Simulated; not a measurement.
Take LaB$_{6}$ (space group Pm-3m, No. 221; a = 4.1550 Å) as the base. Axes: x, y, z lie along the cube axes.

All numbers come from PBE, spin-orbit coupling left out.

Base values:

```
Quantity                         Result
-----------------------------  --------
Shortest interatomic distance  166.0 pm
```

Perturbation: biaxial strain −1.86 %, plane normal [111], relaxed out of plane (Cartesian); in-plane vectors clamped, the third vector and the atoms free.

Task: Estimate the effect on the shortest interatomic distance and energy relative to the base.

Result: The shortest interatomic distance decreases by 1.3 pm (166.0 pm → 164.7 pm); the energy increases by 7.2 meV/atom.

Without a gap, meshes like the base's 11×11×11 leave anisotropic stresses uncertain by several tenths of a GPa, and small strain energies with them. Whether these cells are dynamically stable was not tested. All final runs are without spin polarisation. An odd electron count without spin: LaB6.
